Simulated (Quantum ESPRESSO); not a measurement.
Output of a Quantum ESPRESSO run (abridged):

```
     Message from routine setup:
     using ibrav=0 with symmetry is DISCOURAGED, use correct ibrav instead
     G-vector sticks info
     --------------------
     sticks:   dense  smooth     PW     G-vecs:    dense   smooth      PW
     Sum        1753    1415    405                97775    70081   10659

     bravais-lattice index     =            0
     lattice parameter (alat)  =      10.6635  a.u.
     unit-cell volume          =    2049.2331 (a.u.)^3
     number of atoms/cell      =           18
     number of atomic types    =            3
     number of electrons       =       104.00
     number of Kohn-Sham states=           62
     kinetic-energy cutoff     =      40.0000  Ry
     charge density cutoff     =     200.0000  Ry
     scf convergence threshold =      1.0E-10
     mixing beta               =       0.3000
     number of iterations used =            8  plain     mixing
     Exchange-correlation= SLA  PZ   NOGX NOGC
                           (   1   1   0   0   0   0   0)

     crystal axes: (cart. coord. in units of alat)
               a(1) = (   0.786963  -0.617001   0.000000 )
               a(2) = (   0.786963   0.617001   0.000000 )
               a(3) = (  -0.784965   0.000000   1.740303 )

     reciprocal axes: (cart. coord. in units 2 pi/alat)
               b(1) = (  0.635354 -0.810372  0.286577 )
               b(2) = (  0.635354  0.810372  0.286577 )
               b(3) = ( -0.000000  0.000000  0.574613 )

     ./ba_lda_v1.uspp.F.UPF
     Pseudo is Ultrasoft + core correction, Zval = 10.0
     Using radial grid of  907 points,  7 beta functions with:
     Q(r) pseudized with  6 coefficients,  rinner =    1.700   1.700   1.700
                                                       1.700   1.700   1.700
                                                       1.700

     ./al_lda_v1.uspp.F.UPF
     Pseudo is Ultrasoft + core correction, Zval =  3.0
   [... lines left out ...]
        12        O      tau(  12) = (   0.8702171  -0.1591738   0.8583521  )
        13        O      tau(  13) = (   0.3159671   0.1429467   1.7290952  )
        14        O      tau(  14) = (   0.4729932   0.1429467   0.0112075  )
        15        O      tau(  15) = (   0.4494233   0.1207347   0.6828078  )
        16        O      tau(  16) = (   0.3395370   0.1207347   1.0574949  )
        17        O      tau(  17) = (   0.8400398  -0.1860133   0.1820009  )
        18        O      tau(  18) = (  -0.0510795  -0.1860133   1.5583019  )

     number of k points=    33  Marzari-Vanderbilt smearing, width (Ry)=  0.0147
                       cart. coord. in units 2pi/alat
        k(    1) = (   0.1058923   0.0000000   0.1435316), wk =   0.0370370
        k(    2) = (   0.1058923   0.0000000  -0.2395435), wk =   0.0370370
        k(    3) = (   0.1058923   0.0000000  -0.0480059), wk =   0.0370370
   [... 30 lines left out ...]

     Dense  grid:    97775 G-vectors     FFT dimensions: (  48,  48,  96)

     Smooth grid:    70081 G-vectors     FFT dimensions: (  45,  45,  81)

     Initial potential from superposition of free atoms

     starting charge     103.9658, renormalised to     104.0000

     negative rho (up, down):  1.967E-01 0.000E+00
     Self-consistent Calculation

     iteration #  1     ecut=    40.00 Ry     beta= 0.30
     Davidson diagonalization with overlap
     ethr =  1.00E-02,  avg # of iterations =  2.0

     negative rho (up, down):  1.933E-01 0.000E+00

     total energy              =    -553.93027552 Ry
     estimated scf accuracy    <       4.70991195 Ry

     iteration #  2     ecut=    40.00 Ry     beta= 0.30
     Davidson diagonalization with overlap
     ethr =  4.53E-03,  avg # of iterations =  2.0

     negative rho (up, down):  1.924E-01 0.000E+00

     total energy              =    -554.14221560 Ry
     estimated scf accuracy    <      12.54817857 Ry

     iteration #  3     ecut=    40.00 Ry     beta= 0.30
     Davidson diagonalization with overlap
     ethr =  4.53E-03,  avg # of iterations =  1.7

     negative rho (up, down):  1.920E-01 0.000E+00

     total energy              =    -554.41278635 Ry
     estimated scf accuracy    <      15.66107287 Ry

   [... 19 blocks of this kind left out ...]

     iteration # 23     ecut=    40.00 Ry     beta= 0.30
     Davidson diagonalization with overlap
     ethr =  7.12E-12,  avg # of iterations =  1.0

     negative rho (up, down):  1.833E-01 0.000E+00

     total energy              =    -555.01326146 Ry
     estimated scf accuracy    <          3.0E-10 Ry

     iteration # 24     ecut=    40.00 Ry     beta= 0.30
     Davidson diagonalization with overlap
     ethr =  2.90E-13,  avg # of iterations =  1.0

     negative rho (up, down):  1.833E-01 0.000E+00
     End of self-consistent calculation

          k = 0.1059 0.0000 0.1435 (  8761 PWs)   bands (ev):

   -22.5124 -22.4892 -14.9771 -14.8452 -14.6429 -14.4348 -14.0619 -14.0411
   -13.6778 -13.6031 -13.2859 -13.2530 -13.2172 -13.2059  -7.7859  -7.7366
    -7.6839  -7.6510  -7.6228  -7.6044  -3.2178  -3.1394  -1.7330  -1.4288
    -1.2031  -1.1195  -1.0304  -0.9561  -0.7495  -0.6700  -0.2369  -0.1714
     0.0003   0.1008   0.2125   0.3374   0.4972   0.6274   0.7290   0.7938
     0.9142   0.9815   1.0198   1.2125   1.3053   1.3554   1.5605   1.6615
     1.6844   1.8127   1.8364   1.8883   1.9015   1.9382   2.0530   2.0765
     7.3120   8.4626   8.9440   9.0424   9.1537   9.3402

          k = 0.1059 0.0000-0.2395 (  8761 PWs)   bands (ev):

   -22.5123 -22.4894 -14.9604 -14.8834 -14.5878 -14.4727 -14.0543 -14.0466
   -13.6586 -13.6210 -13.2784 -13.2554 -13.2211 -13.2063  -7.7694  -7.7350
    -7.6943  -7.6615  -7.6229  -7.6014  -3.1925  -3.1605  -1.6890  -1.5228
    -1.1915  -1.1568  -0.9912  -0.9663  -0.7417  -0.6668  -0.1664  -0.1361
     0.0113   0.0530   0.1895   0.2722   0.5674   0.6145   0.7931   0.8418
     0.8701   0.9058   1.0766   1.1375   1.3468   1.3638   1.5887   1.6394
     1.7136   1.7688   1.8431   1.8713   1.9017   1.9194   2.0500   2.0736
     7.6294   8.0350   8.9397   8.9780   9.1830   9.2567

   [... 31 blocks of this kind left out ...]

     the Fermi energy is     1.8288 ev

!    total energy              =    -555.01326146 Ry
     estimated scf accuracy    <          7.7E-11 Ry
     smearing contrib. (-TS)   =      -0.00305672 Ry
     internal energy E=F+TS    =    -555.01020475 Ry

     The total energy is F=E-TS. E is the sum of the following terms:
     one-electron contribution =    -209.07270742 Ry
     hartree contribution      =     155.18293065 Ry
     xc contribution           =    -157.39868596 Ry
     ewald contribution        =    -343.72174202 Ry

     convergence has been achieved in  24 iterations

     negative rho (up, down):  1.833E-01 0.000E+00

     Forces acting on atoms (cartesian axes, Ry/au):

     atom    1 type  1   force =     0.00000000    0.01153676    0.00000000
   [... lines left out ...]
     atom    7 type  3   force =    -0.00662118   -0.00831375   -0.00070489
     atom    8 type  3   force =     0.00662118   -0.00831375    0.00070489
     atom    9 type  3   force =    -0.00776060   -0.00567074   -0.00221819
     atom   10 type  3   force =     0.00776060   -0.00567074    0.00221819
     atom   11 type  3   force =    -0.00171991    0.00108316   -0.02312052
     atom   12 type  3   force =     0.00171991    0.00108316    0.02312052
     atom   13 type  3   force =    -0.00173795    0.00388214    0.02199175
     atom   14 type  3   force =     0.00173795    0.00388214   -0.02199175
     atom   15 type  3   force =    -0.00658790    0.00444830    0.05148863
     atom   16 type  3   force =     0.00658790    0.00444830   -0.05148863
     atom   17 type  3   force =    -0.01070456    0.00240033   -0.05807495
     atom   18 type  3   force =     0.01070456    0.00240033    0.05807495

     Total force =     0.140903     Total SCF correction =     0.000009

     negative rho (up, down):  1.833E-01 0.000E+00
          total   stress  (Ry/bohr**3)                   (kbar)     P=      -74.28
  -0.00046284   0.00000000  -0.00000867          -68.09        0.00       -1.28
  -0.00000000  -0.00037539   0.00000000           -0.00      -55.22        0.00
  -0.00000867   0.00000000  -0.00067670           -1.28        0.00      -99.55

   JOB DONE.
```

Q: Write an input that gives this output.

A: Other spellings and defaults could give the same log, and not every line can be read from it. The input that was run (DFT, LDA (PZ), plane waves, GBRV 1.5 ultrasoft (LDA) pseudopotentials):

```fortran
&control
 calculation = 'scf'
 prefix = 'pwscf'
 outdir = './work'
 pseudo_dir = './'
 tprnfor = .true.
 tstress = .true.
/
&system
 ibrav = 0
 nat = 18
 ntyp = 3
 ecutwfc = 40
 ecutrho = 200
 occupations = 'smearing'
 smearing = 'marzari-vanderbilt'
 degauss = 0.0147
/
&electrons
 conv_thr = 1.0d-10
 mixing_beta = 0.3
/
ATOMIC_SPECIES
Ba   137.3270  ba_lda_v1.uspp.F.UPF
Al    26.9815  al_lda_v1.uspp.F.UPF
O     15.9990  o_lda_v1.2.uspp.F.UPF
ATOMIC_POSITIONS crystal
Ba    0.76282000    0.23718000    0.50000000
Ba    0.01475000    0.98525000    0.00000000
Al    0.24086000    0.86470000    0.33789000
Al    0.13530000    0.75914000    0.66211000
Al    0.65359000    0.77607000    0.16229000
Al    0.22393000    0.34641000    0.83771000
O     0.40156000    0.90906000    0.23508000
O     0.09094000    0.59844000    0.76492000
O     0.91682000    0.92204000    0.26529000
O     0.07796000    0.08318000    0.73471000
O     0.33011000    0.07213000    0.50678000
O     0.92787000    0.66989000    0.49322000
O     0.58043000    0.81211000    0.99356000
O     0.18789000    0.41957000    0.00644000
O     0.38338000    0.57906000    0.39235000
O     0.42094000    0.61662000    0.60765000
O     0.73662000    0.43514000    0.10458000
O     0.56486000    0.26338000    0.89542000
K_POINTS automatic
6 6 3  1 1 1
CELL_PARAMETERS bohr
   8.39176160    -6.57937252     0.00000000
   8.39176160     6.57937252     0.00000000
  -8.37046061     0.00000000    18.55768313
```

The starting cell comes from a database of computed structures (which also holds hypothetical and non-ambient phases and stackings), without a prior relaxation at this level. Its lattice was rescaled by a random factor within 2.5 % of one. With a pressure of about -7 GPa the cell is away from its equilibrium volume at this level. Forces in this geometry exceed 1 eV/Å. The run gives no clean gap (levels at the Fermi energy touch, overlap or are partly filled at this smearing), which alone does not show that the compound is a metal. The formula BaAl₂O₆ holds more oxygen than Ba²⁺ and Al³⁺ can balance as O²⁻, so the O 2p bands are partly empty. The run is not spin-polarised, and a magnetic state could lie lower.
